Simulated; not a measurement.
## GaCuSe2, pressure series

Start from GaCuSe₂ in the chalcopyrite structure (space group I-42d, No. 122; a = 5.570 Å, c = 11.075 Å).

Cell and atoms are relaxed at each pressure.

All numbers come from DFT with PBEsol, PAW potentials and a 420 eV plane-wave cutoff, spin-orbit coupling left out.

```tsv
P (GPa)	V (Å³/atom)
0.91	21.209
2.11	20.885
4.50	20.313
9.01	19.432
15.00	18.515
22.50	17.622
29.99	16.908
```

A third-order Birch–Murnaghan fit to these points gives V₀ = 21.47 Å³/atom, B₀ = 72 GPa and B₀′ = 4.7. At pressure 30 GPa the volume is 78.8 % of V₀.

Between the base and pressure 4.5 GPa the gap moves from 0.12 eV to 0.36 eV, a mean slope of 54 meV/GPa.

Load acts through the strain it causes; cell and atoms are relaxed under it. Whether these cells are dynamically stable was not tested. No other phases were tried under pressure. All final runs are without spin polarisation. The zero or small gap of GaCuSe2 can change with the level of theory.
